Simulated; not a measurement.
The parent structure is PbTiO3 (space group P4mm, No. 99; a = 3.8604 Å, c = 4.2601 Å).

Levels (PAW): PBEsol (420 eV, no spin-orbit coupling); r2SCAN (500 eV, no spin-orbit coupling).

The geometry is relaxed with PBEsol.

| Quantity | Result |
|---|---|
| PBEsol lowest conduction level above the VBM at special points | Z 1.70 eV; Γ 1.70 eV; X 2.89 eV; R 3.01 eV |
| PBEsol width of the top valence band | 1.52 eV |
| PBEsol pressure | 0.00 GPa |
| PBEsol smallest direct gap | 2.36 eV |

### Question
How does going to r2SCAN change the lowest conduction level above the VBM at special points, width of the top valence band, pressure and smallest direct gap?

### Answer
The lowest conduction level above the VBM at special points goes from Z 1.70 eV; Γ 1.70 eV; X 2.89 eV; R 3.01 eV to Z 2.05 eV; Γ 2.05 eV; X 3.46 eV; R 3.34 eV; the width of the top valence band rises by 0.074 eV (1.52 eV → 1.60 eV); the pressure goes from zero to 1.92 GPa; the smallest direct gap increases by 0.37 eV to 2.73 eV.

Single points use the geometry relaxed with PBEsol. Their cutoffs differ, which shifts pressures a little. With Pb present, leaving out spin-orbit coupling can change the band edges. No phonon test of stability was made. The final runs are not spin-polarised.
